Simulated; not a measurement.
Cell and atoms of liquid or glassy (it is in mid-quench) Si26O36C8: The frame is taken from the quench, at a set temperature of 1485 K (mean kinetic temperature of the ramp that ends there 1623 K), run with the CHGNet potential and a short-range wall. O atoms were pushed apart under 1.9 Å during the dynamics, to hinder bonds among them. The volume is set by the preparation, not predicted. It is a model cell: composition and starting density were chosen by hand, and all elements were melted together. Levels lie close to the Fermi energy in this frame, and no moments were tried. The stretch lasted under a few ps.

```xyz
70
Lattice="9.8602 0.0000 0.0000 0.0000 9.8602 0.0000 0.0000 0.0000 9.8602" Properties=species:S:1:pos:R:3 pbc="T T T"
Si     4.2067     1.1735     8.9843
Si     3.0523     2.2036     6.4626
Si     6.2908     4.7256     3.1108
Si     7.9059     6.7988     3.9185
Si     3.2808     9.7811     4.0753
Si     5.4456     8.6437     7.5052
Si     4.1821     5.0484     5.2737
Si     7.9466     1.6537     8.9305
Si     2.5806     8.9926     8.7587
Si     5.2709     5.8052     7.9947
Si     9.5458     9.1468     7.6499
Si     6.6758     3.9994     0.1987
Si     9.1861     6.3201     6.4037
Si     3.8060     4.0307     0.7427
Si     6.8677     8.7219     5.0883
Si     7.7978     6.4801     9.0926
Si     1.9399     7.0603     4.5280
Si     6.9060     8.7055     9.8190
Si     6.3200     9.7428     2.8184
Si     0.1380     2.8598     9.5238
Si     0.7294     4.1239     7.6379
Si     2.9219     6.0766     9.7249
Si     8.2918     2.3148     3.4104
Si     0.9632     1.0338     1.8286
Si     8.9122     9.3521     0.8586
Si     8.8063     1.6949     6.3989
O      4.6876     0.2051     3.2707
O      6.3912     9.5612     6.5086
O      2.6577     7.7629     0.0362
O      3.0207     5.8916     4.8267
O      3.8194     8.5146     7.7143
O      7.5244     1.0506     2.9810
O      2.1738     0.6642     2.9909
O      2.7727     0.5746     9.3421
O      1.5500     1.9912     7.2265
O      4.4282     2.4929     0.1715
O      5.2187     4.2938     4.2008
O      5.7467     4.3152     8.6589
O      5.0637     5.8440     6.3940
O      4.1972     1.9768     7.5473
O      8.2547     2.3332     5.0125
O      1.0744     2.2625     0.8387
O      9.2834     4.8956     7.1324
O      7.1586     2.4754     0.0896
O      0.7597     9.6440     0.7401
O      1.7105     5.6935     2.3333
O      9.6228     1.9897     2.5952
O      1.2694     9.1629     7.7549
O      9.1474     0.1234     6.2340
O      1.0110     6.8802     5.8514
O      6.4402     6.3652     3.3969
O      2.9655     1.1217     5.2524
O      6.0036     9.0839     1.4151
O      7.7392     3.7938     2.9595
O      8.1327     5.8241     5.2042
O      2.6305     8.3946     4.2552
O      5.6112     0.0768     8.7976
O      8.9174     7.6373     7.4526
O      7.5761     1.8756     7.3880
O      3.6200     5.8789     8.4054
O      5.5711     4.0999     1.6478
O      3.4354     3.5799     5.7345
C      8.3295     9.8329     8.9478
C      7.6421     5.4637     0.7765
C      0.4919     2.6359     6.7231
C      0.9162     6.3424     3.0892
C      5.9151     7.3806     8.8322
C      8.4523     7.6914     0.4122
C      8.6466     6.4873     1.2791
C      9.4285     6.5155     2.5683
```

Method: PBE, scalar-relativistic without spin-orbit coupling (plane waves to 420 eV, PAW). Sampling: the zone centre alone; Fermi-Dirac width 0.1 eV; no spin polarisation. One k-point is coarse where levels lie close to the Fermi energy, as here: forces can move by some tenths of an eV/Å on a denser mesh.

Task: What static pressure (without the ions' kinetic part) does the frame have on this sampling and cutoff?

Result: 4.52 GPa

Task: List the forces that the calculation returns.

Result: 
| atom | Fx | Fy | Fz |
|---|---|---|---|
| Si1 | 3.55 | 3.09 | 0.23 |
| Si2 | -0.54 | -0.38 | -1.77 |
| Si3 | 1.55 | -1.47 | -1.81 |
| Si4 | 3.07 | 1.76 | -0.37 |
| Si5 | -0.90 | 7.57 | -2.31 |
| Si6 | -0.22 | 0.98 | 3.16 |
| Si7 | 2.05 | -5.66 | 1.26 |
| Si8 | 3.69 | -0.75 | -1.71 |
| Si9 | -1.14 | -4.50 | -1.00 |
| Si10 | -0.97 | 0.80 | 2.19 |
| Si11 | -2.38 | 1.00 | -0.04 |
| Si12 | -0.03 | 2.38 | 1.76 |
| Si13 | 2.49 | 1.26 | -1.47 |
| Si14 | 0.60 | -3.93 | 1.98 |
| Si15 | -0.31 | -0.31 | -1.77 |
| Si16 | -1.40 | -0.01 | -1.05 |
| Si17 | -3.71 | -4.58 | 0.66 |
| Si18 | -2.59 | 0.09 | -0.43 |
| Si19 | -0.14 | 0.85 | 4.12 |
| Si20 | -0.90 | 0.11 | -0.54 |
| Si21 | 1.71 | 0.22 | 1.16 |
| Si22 | -4.11 | 3.24 | 3.86 |
| Si23 | 1.28 | 2.02 | 0.76 |
| Si24 | 1.03 | -1.06 | 4.07 |
| Si25 | 3.08 | 0.39 | -0.11 |
| Si26 | 1.09 | 1.89 | -2.73 |
| O27 | 0.27 | -0.39 | 0.76 |
| O28 | -0.40 | -0.87 | -1.53 |
| O29 | -0.34 | 0.26 | -0.91 |
| O30 | -1.50 | 2.45 | -1.84 |
| O31 | -0.87 | 1.20 | -1.42 |
| O32 | -5.11 | -3.18 | -1.61 |
| O33 | -1.77 | 0.15 | -2.27 |
| O34 | 1.10 | 0.98 | 0.92 |
| O35 | 4.63 | -2.30 | -0.03 |
| O36 | -0.67 | -0.84 | -0.36 |
| O37 | -0.77 | 0.51 | 0.74 |
| O38 | 0.71 | 1.28 | 0.77 |
| O39 | 0.97 | -0.38 | -0.43 |
| O40 | 0.39 | -1.31 | 0.94 |
| O41 | 0.03 | -0.01 | 0.23 |
| O42 | 2.37 | 2.64 | -3.12 |
| O43 | -1.78 | 2.43 | 0.15 |
| O44 | -3.06 | 1.35 | 2.73 |
| O45 | -0.79 | 0.10 | 1.75 |
| O46 | 0.89 | -0.37 | -0.36 |
| O47 | 1.68 | -0.87 | 0.86 |
| O48 | 1.07 | -0.78 | 1.02 |
| O49 | 0.56 | -1.66 | 0.15 |
| O50 | -3.45 | -0.35 | 1.31 |
| O51 | -0.80 | -1.26 | -1.46 |
| O52 | 1.20 | -2.43 | -0.28 |
| O53 | 0.64 | -0.60 | -2.53 |
| O54 | -2.09 | 1.25 | 0.68 |
| O55 | 1.48 | 0.19 | 1.80 |
| O56 | 1.30 | 0.34 | 0.47 |
| O57 | -2.21 | 1.50 | 0.79 |
| O58 | -0.02 | -2.04 | -1.74 |
| O59 | -1.48 | 2.01 | -0.06 |
| O60 | 3.34 | -1.30 | -4.64 |
| O61 | -0.32 | 0.77 | -1.09 |
| O62 | 0.18 | 1.95 | 0.45 |
| C63 | 0.17 | -2.47 | 1.53 |
| C64 | 1.64 | -0.22 | -0.90 |
| C65 | -1.97 | 0.50 | 0.74 |
| C66 | -0.83 | 0.50 | -2.51 |
| C67 | 1.95 | -1.34 | -2.15 |
| C68 | 1.49 | -1.84 | 2.02 |
| C69 | -1.13 | -1.30 | 0.89 |
| C70 | -2.53 | 0.75 | 1.46 |
(forces in eV/Å)
